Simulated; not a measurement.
# YN: response to strain

Start from YN in the rock salt structure (space group Fm-3m, No. 225; a = 4.820 Å).

Strains are applied to the cell and any free atomic positions relax.

The values are results of LDA/PAW, spin-orbit coupling left out, not measurements.

| isotropic strain (%) | pressure (GPa) |
|---|---|
| -3 | 20.2 |
| -2.5 | 16.2 |
| -2 | ? |
| -1.5 | 9.1 |
| -0.5 | 2.8 |
| 0 | 0.0 |
| 1 | -5.1 |
| 1.5 | -7.4 |
| 2 | -9.6 |

**Question.** Fit P = P₀ − Bδ + Cδ² with δ = (1 + ε)³ − 1 to the rows shown and predict the withheld row.

**Answer.** Least squares on the printed values gives P₀ = -0.1 GPa, B = 186 GPa, C = 515 GPa (largest residual 0.1 GPa); this predicts 12.6 GPa, and the run gives 12.5 GPa, in agreement.

A case with no gap was solved on a k-mesh chosen for an insulator, which is coarse for it. Whether these cells are dynamically stable was not tested. All final runs are without spin polarisation.
